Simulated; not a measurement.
## What biaxial strain −0.42 %, plane normal [111], relaxed out of plane does to BaTe

The parent structure is BaTe in the rock salt structure (space group Fm-3m, No. 225; a = 7.0644 Å). Axes: x, y, z lie along the cube axes.

Modification: biaxial strain −0.42 %, plane normal [111], relaxed out of plane (Cartesian); in-plane vectors clamped, the third vector and the atoms free.

Method: PBE (PAW; 420 eV plane waves; without spin-orbit coupling). k-mesh 8×8×8 (Γ-centred); smearing 0.05 eV (Fermi–Dirac).

The space group goes from Fm-3m (No. 225) to R-3m (No. 166) and the shortest interatomic distance drops by 0.005 Å, from 3.532 Å to 3.527 Å. The energy hardly moves and the band gap decreases by 0.02 eV, from 1.66 eV to 1.64 eV. The gap character is indirect, Γ → F and the smallest direct gap falls by 0.02 eV (2.01 eV → 1.99 eV). The electron mass remains 1.3 mₑ along k, 0.28 mₑ across (at X) and the valence-band top at Γ (three highest levels, from the VBM) becomes 0.00, 0.00, -0.03 eV (base: 0.00, 0.00, 0.00 eV). The valley order (the lowest conduction-band minima on the path, energy above the VBM, named in the base's zone) goes from X along ⟨100⟩ 1.66 eV; Γ 2.87 eV to X along [010] 1.64 eV; Γ 2.87 eV and the out-of-plane strain comes out as +0.41 %. The mean in-plane stress (compression positive) is +0.2 GPa.

With Te present, leaving out spin-orbit coupling can change the band edges. Masses are band curvatures over ±0.01 Å⁻¹ around the edge. Along k means along the line from Γ to the band edge. Stability against distortions was not tested. Labels are those of the standard path for the cell's own space group.
